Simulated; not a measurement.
Base system: ZrN in the rock salt structure (space group Fm-3m, No. 225; a = 4.586 Å).

One thing is altered: every Zr is replaced by Y, then cell and atoms are relaxed.

Levels (PAW): r2SCAN (500 eV, no SOC); HSE06 (420 eV, no spin-orbit coupling).

The geometry is relaxed with r2SCAN.

| Item | Result |
|---|---|
| r2SCAN lowest conduction level above the VBM at special points | X 0.58 eV; U 2.86 eV; K 2.86 eV; Γ 3.56 eV |

Q: What does HSE06 give at this geometry for the lowest conduction level above the VBM at special points?

A: The lowest conduction level above the VBM at special points changes from X 0.58 eV; U 2.86 eV; K 2.86 eV; Γ 3.56 eV to X 1.10 eV; U 3.50 eV; K 3.50 eV; Γ 4.31 eV.

Single points use the geometry relaxed with r2SCAN. The hybrid gap comes from the SCF mesh plus the semilocal run's edge points and a few special points and is an upper bound. The levels and masses belong to the bands next to the band gap. Stability against distortions was not tested. The final runs are not spin-polarised. An odd electron count without spin: ZrN.
